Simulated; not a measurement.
System: interstitial Cu in hexagonal WC (neutral cell). The step: Cu moves alone to another site; the atom moves 2.84 Å along (0.00, 0.00, 1.00) of the unit cell; the moving atom starts with neighbours 3 C at 1.84; 6 W at 2.34 Å and ends with 3 C at 1.84; 6 W at 2.34 Å. DFT values are from the program (plane-wave PAW, 420 eV unless said) in a cell of 54 host sites, spin-restricted, static, with no finite-size correction. Sites that were not tried may lie lower. For the PBE band: the saddle point's order was not checked, and it lies on a symmetry element of the cell, where a band can be held.

| Level | Forward barrier (eV) | Cost of the band or of the saddle's single point |
|---|---|---|
| CHGNet universal potential (has no charge state), its own band | 3.55 | - |
| PBE, a 3×3×3 k-point mesh shifted by half a step along c, band relaxed | 5.93 | roughly 2.3 core-hours |
| PBE, a 4×4×4 k-point mesh shifted by half a step along c, same geometries | 5.92 | around 13 core-minutes (rough) |
| r2SCAN at 500 eV, a 3×3×3 k-point mesh shifted by half a step along c, same geometries | … | around 9 core-minutes (rough) |

Question: What belongs in the gaps?

Answer: 
- r2SCAN at 500 eV, a 3×3×3 k-point mesh shifted by half a step along c, same geometries, Forward barrier (eV): 5.94

The program is a quantum-chemistry and plane-wave code.
